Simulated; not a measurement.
Start from CaSe in the rock salt structure (space group Fm-3m, No. 225; a = 5.869 Å).

The values are results of Kohn–Sham DFT with the PBEsol functional, run with PAW and 420 eV plane waves, no spin-orbit coupling, not measurements.

Strains are applied to the cell and any free atomic positions relax.

One change was made to it. Results:

```tsv
quantity	base	after
smallest direct gap	2.85 eV	2.89 eV
electron mass	1.4 mₑ along k, 0.27 mₑ across (at X)	1.4 mₑ along k, 0.28 mₑ across (at X)
mean deformation potential ΔEg/Δln V of the indirect gap (Γ to X)	–	+2.5 eV
```

Problem. Which change produced these results?
(A) isotropic strain +3.00 %
(B) isotropic strain +2.00 %
(C) isotropic strain −3.00 %
(D) isotropic strain +1.00 %
(E) isotropic strain −1.00 %

Solution. D, isotropic strain +1.00 %. For comparison, the electron mass in the other runs: isotropic strain −1.00 % gives 1.4 mₑ along k, 0.26 mₑ across (at X); isotropic strain +2.00 % gives 1.4 mₑ along k, 0.29 mₑ across (at X); isotropic strain −3.00 % gives 1.4 mₑ along k, 0.24 mₑ across (at X); isotropic strain +3.00 % gives 1.4 mₑ along k, 0.30 mₑ across (at X).

Masses are band curvatures over ±0.01 Å⁻¹ around the edge. Along k means along the line from Γ to the band edge. Stability against distortions was not tested.
